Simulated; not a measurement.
## Unnamed-code run on KFe₂Se₂ (I4/mmm, 5 atoms in the cell): self-consistent single point

Computed with PBEsol, PAW files made with PBE (plane waves; the unnamed code).

Input:

Unnamed-code input:
```yaml
crystal:
  lattice:
    - [-1.870781, 1.870781, 7.370504]
    - [1.870781, -1.870781, 7.370504]
    - [1.870781, 1.870781, -7.370504]
  atoms:
    - { symbol: K, position: [0.000000, 0.000000, 0.000000] }
    - { symbol: Fe, position: [0.750000, 0.250000, 0.500000], spin: 4.0 }
    - { symbol: Fe, position: [0.250000, 0.750000, 0.500000], spin: 4.0 }
    - { symbol: Se, position: [0.641180, 0.641180, 0.000000] }
    - { symbol: Se, position: [0.358820, 0.358820, 0.000000] }
kpoints:
  mp_grid: { grid: [7, 7, 7] }
hamiltonian:
  xc: pbesol
  pseudopotentials: { paw: { folder: ./paw }, kind: paw }
magnetization:
  spin_polarized: true
scf:
  occupations: { method: cold, width: 0.1 }
output:
  forces: true
  eigenvalues: true
  stress: true
```

The program printed (abridged):

```
WARN basis.ecutwfc = 420 eV, the default
WARN dft: RAYON_NUM_THREADS=1 ignored (pool sized by the plan → 1); use --threads N
basis.fft_grid_basis auto: the FFT boxes are laid along the combinations [[1, 0, 1], [0, 1, 1], [0, 0, 1]] of the cell's own vectors, 3.742, 3.742 and 7.831 Å …
Pseudopotentials: kind: paw
Pseudopotential: K, paw, valence charge 9
Pseudopotential: Fe, paw, valence charge 16
Pseudopotential: Se, paw, valence charge 16
Crystal: 5 atoms, lattice volume = 103.182 Å³
Basis set: ecut = 420 eV, 2005 PW (Γ), FFT grids on a1+a3, a2+a3, a3, exchange–correlation on 54×54×108 points (8 copies of the dense FFT grid, shifted against one another)
Bands: 49, of which v1, the nominal top of the filled ones, is band 37 counted from 1 (36 counted from 0)
Symmetry: 16 space group operations
Space group: I4/mmm (ITA 139), of the structure as read, at distance tolerance 4.7e-5 Å
Magnetic group: BNS 139.531 (UNI 1191), of the structure as read, at distance tolerance 4.7e-5 Å
k-points: 40 of 343
PAW frozen core: K, regenerated for the run's functional, and the local potential with it
PAW frozen core: Fe, regenerated for the run's functional, and the local potential with it
PAW frozen core: Se, regenerated for the run's functional, and the local potential with it
Initial density: superposition of atomic densities (chi_scale 0.1, normalization cell, long waves kept (reshape's long-wave potential 0.10 eV rms))
Starting moments: Σ|m| = 8 μB on 2 of 5 sites
Initial wavefunctions: pseudopotential atomic-orbital guess
Eigensolver: davidson
Functional: x = pbesol(κ = 0.804, μ = 0.12345679012345678), c = pbesol(β = 0.046)
SCF iter   1: F=—  HF=-21263.791052 eV  |F-HF|=—  |Δ(HF+E_count)|=         —  Δρ=6.38e-2 (↑3.04e-2 ↓6.38e-2)  dr2=5.51e0  dr2_m=1.45e0  M=6.003 μB ∫|m|=6.112 μB  β_m=0.30  ethr=3.10e-3  ⟨swp⟩=8.2  Hψ=15604  notcnv=0
Mixer restart at iter 1: flushing history
all-band conjugate gradients solve this SCF's bands
preconditioner: auto → Kerker (q_TF=auto, 2.575 Å⁻¹)
spin=Collinear: Kerker preconditioning applied to the charge; magnetization (m = ρ↑ − ρ↓) channel mixes plain (no charge-response kernel on spin).
SCF iter   2: F=—  HF=-21264.418203 eV  |F-HF|=—  |Δ(HF+E_count)|=   6.27e-1  Δρ=4.17e-2 (↑2.77e-2 ↓4.17e-2)  dr2=2.49e0  dr2_m=8.43e-1  M=5.981 μB ∫|m|=6.098 μB  β_m=0.59  ethr=3.10e-3  ⟨swp⟩=2.7  Hψ=6023  notcnv=0  defer=395
   [... lines left out ...]
SCF iter  13: F=—  HF=-21264.526067 eV  |F-HF|=—  |Δ(HF+E_count)|=   6.00e-6  S|Δr|=    0.00e0  Δρ=1.18e-5 (↑1.18e-5 ↓1.13e-5)  dr2=1.96e-6  dr2_m=8.67e-9  M=5.995 μB ∫|m|=6.134 μB  β_m=0.99  ethr=1.16e-8  ⟨swp⟩=2.0  Hψ=6448  notcnv=0  defer=397
SCF iter  14: F=—  HF=-21264.526066 eV  |F-HF|=—  |Δ(HF+E_count)|=   2.12e-7  S|Δr|=    0.00e0  Δρ=1.09e-5 (↑1.09e-5 ↓9.66e-6)  dr2=1.37e-6  dr2_m=2.00e-9  M=5.995 μB ∫|m|=6.134 μB  β_m=0.85  ethr=2.68e-9  ⟨swp⟩=2.0  Hψ=5790  notcnv=0  defer=397
SCF iter  15: F=—  HF=-21264.526066 eV  |F-HF|=—  |Δ(HF+E_count)|=   2.69e-7  S|Δr|=    0.00e0  Δρ=4.42e-6 (↑4.42e-6 ↓4.12e-6)  dr2=2.16e-7  dr2_m=7.88e-9  M=5.995 μB ∫|m|=6.134 μB  β_m=0.91  ethr=1.88e-9  ⟨swp⟩=2.0  Hψ=5525  notcnv=0  defer=397
SCF iter  16: F=-21264.526066 eV  HF=-21264.526066 eV  |F-HF|=7.25e-9  |Δ(HF+E_count)|=   5.01e-8  S|Δr|=    0.00e0  Δρ=1.81e-6 (↑1.29e-6 ↓1.81e-6)  dr2=1.39e-8  dr2_m=3.55e-10  M=5.995 μB ∫|m|=6.134 μB  ethr=1.37e-10  ⟨swp⟩=10.6  Hψ=16281  notcnv=0
SCF 1 converged in 16 iterations: F = -21264.526066 eV  dr2 = 1.39e-8
Stability not checked (fill_not_monotonic)
SCF converged after 16 iterations
Magnetization: 5.9947 μB (39.4974 up, 33.5026 down)
Absolute magnetization: 6.1310 μB (∫|ρ↑−ρ↓|, with the PAW one-centre terms)
Spin contamination: 0.1123 ħ² per cell (⟨S²⟩ above its minimum at these occupations)
Per-site moments (μB) at R_I (Å): [(0.02627195904434192, 1.3885247606631144), (2.7797411893972197, 1.0165435667507199), (2.7797411893972193, 1.0165435667507199), (0.06087892183462127, 1.01654356675072), (0.06087892183462112, 1.0165435667507199)]
Free energy (F): -21264.526066 eV
Harris-Foulkes:  -21264.526066 eV  (|F-HF|=7.25e-9)
Internal energy: -21264.530270 eV  (E = F + TS)
E sigma→0 (E₀):  -21264.527467 eV
Entropy (-TS):   0.004204 eV (0.841 meV/atom)
Fermi energy:    9.753072 eV
--- Per-component energies (eV) ---
  E_band       = -1497.178543
  E_kinetic    = 1134.436446
  E_local      = -14280.025793  (includes V_loc(G=0)·N_el)
  E_nonlocal   = -99.346249
  E_hartree    = 6718.941739
  E_xc         = -520.763551
  E_vxc        = -625.893553  (∫ρ·V_xc dr)
  E_paw        = -7641.355010  (= ΣΔE_a)
  E_vpaw       = -1064.228551  (= ΣTr[D̂ρ^β])
  E_aug_tail   = -0.002569  (compensation charges beyond the density's cutoff)
  E_ewald      = -6578.898475
  E_core_change = 2.483193  (= ΣΔE_core)
  E_smearing   = 0.004204  (= −TS)
  E_closure    = 0.000000  (closes the sum)
  Σ components = -21264.526066   (vs F -21264.526066, Δ=0.00e0)
--- Forces (eV/Å), atoms counted from 1 ---
  atom   1  K      0.00000000    -0.00000000     0.00000000
  atom   2  Fe    -0.00000000     0.00000000    -0.00000000
  atom   3  Fe     0.00000000    -0.00000000     0.00000000
  atom   4  Se     0.00000000    -0.00000000     0.01757796
  atom   5  Se    -0.00000000    -0.00000000    -0.01757796
  max |Σ_I F_I| component: 6.94e-18 eV/Å
--- Stress (GPa, compression-positive) ---
       -2.262520      -0.000000      -0.000000
       -0.000000      -2.262520      -0.000000
       -0.000000      -0.000000      -1.298718
  P = ⅓ Tr σ = -1.9413 GPa (-19.413 kbar)
  The stress holds the Pulay correction. Without it, at fixed plane waves, as pw.x and ABINIT print it: P = -1.9875 GPa
--- Band table (eV; the first three rows and the last of 80) ---
  k-point 0 ↑: bands = ["-78.4263", "-78.3991", "-44.6821", "-44.6821", "-44.6166", "-44.5895", "-44.5609", "-44.5609", "-38.1906", "-38.1898", "-38.1842", "-38.1841", "-38.1807", "-38.1807", "-38.1803", "-38.1803", "-38.1703", "-38.1702", [...]
  k-point 1 ↑: bands = ["-78.4237", "-78.4016", "-44.6849", "-44.6572", "-44.6140", "-44.5921", "-44.5867", "-44.5587", "-38.1904", "-38.1897", "-38.1842", "-38.1842", "-38.1808", "-38.1806", "-38.1805", "-38.1803", "-38.1702", "-38.1701", [...]
  k-point 2 ↑: bands = ["-78.4179", "-78.4073", "-44.6913", "-44.6444", "-44.6082", "-44.6011", "-44.5977", "-44.5538", "-38.1898", "-38.1894", "-38.1843", "-38.1843", "-38.1811", "-38.1809", "-38.1805", "-38.1803", "-38.1699", "-38.1699", [...]
  k-point 39 ↓: bands = ["-75.2590", "-75.2317", "-41.5712", "-41.5707", "-41.5605", "-41.5325", "-41.4451", "-41.4446", "-38.1731", "-38.1717", "-38.1694", "-38.1694", "-38.1665", "-38.1664", "-38.1658", "-38.1657", "-38.1584", "-38.1583", [...]
```

The run converged in 16 iterations.

The starting cell comes from a database of computed structures (which also holds hypothetical and non-ambient phases and stackings), without a prior relaxation at this level. Its lattice was rescaled by a random factor within 2.5 % of one. The magnetic order is the one reached from the typed start; others were not searched systematically. The unnamed code's pressure includes its estimate of the finite-basis (Pulay) stress.
